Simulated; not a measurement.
Surface: beta-cristobalite SiO2(111) with single silanols, 2x2 cell, lowest Si atoms H-capped and held; cell 10.3 x 10.3 Å at 60°; in-plane lattice constant set by hand; about 7 Å thick over the host's atoms, 24 atoms held. Calculation: PBE-D3(BJ) (plane waves to 420 eV, PAW). k mesh 1 x 1 x 1. The slab states were run without spin polarisation. No Hubbard U. A thicker slab, a larger cell or a denser mesh can move such energies by a tenth of an eV or more. Energies are static: no zero-point or thermal part. Each state was relaxed from one prepared geometry.

End state of this step: NH3 attacks the fragment of TiCl4 (once exchanged) and HCl forms. Atoms near the product:

```
atom    x (Å)  y (Å)   z (Å)
------  -----  -----  ------
O(48)   4.864  8.321   9.044
H(49)   4.764  8.794   9.894
Ti(a0)  6.976  4.989  10.809
Cl(a2)  6.816  3.432  12.342
Cl(a3)  8.355  6.666  11.284
Cl(a4)  4.679  8.289  12.154
N(c0)   5.263  5.794  10.569
H(c1)   4.964  7.067  11.581
H(c2)   5.184  6.450   9.777
H(c3)   4.410  5.221  10.578
```

What energy does it take to move HCl into the gas, one a cell, with the surface relaxed behind it, and what are its closest contacts before it leaves?

0.37 eV. Its closest contacts to the rest of the cell: H(c1)...N(c0) 1.65 Å, H(c1)...H(c2) 1.92 Å, H(c1)...H(c3) 2.17 Å.

The cristobalite slab is an idealised model of a hydroxylated silica surface, not a relaxed bulk phase.
